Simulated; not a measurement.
Input:

```
CELL_PARAMETERS angstrom
      0.02304     2.83667     2.83667
      2.83667     0.02304     2.83667
      2.83667     2.83667     0.02304
ATOMIC_POSITIONS crystal
  Ge 0.00058 0.00058 0.00058
  Ge 0.24942 0.24942 0.24942
```

Method: r2SCAN with spin-orbit coupling, rigid bands (plane waves, PAW). Condition of this run: biaxial stress in (111) of 1.4 GPa (compression positive) (the target of the relaxation). Geometry: cell and atoms relaxed with PBEsol, then loaded as said.

Q: Predict the electron conductivity mass (n e² τ/σ) at 300 K and light doping, with σ the mean over directions. Is it the same along [111] and across it?

A: 0.123 mₑ. It isn't the same: under this stress the electrons are lighter along [111] than across it.

Q: And the band gap?

A: 0.30 eV at this level; semilocal functionals usually fall short of the measured gap.

Rigid bands, one relaxation time for all states, no polarons. Geometry: cell and atoms relaxed with PBEsol.
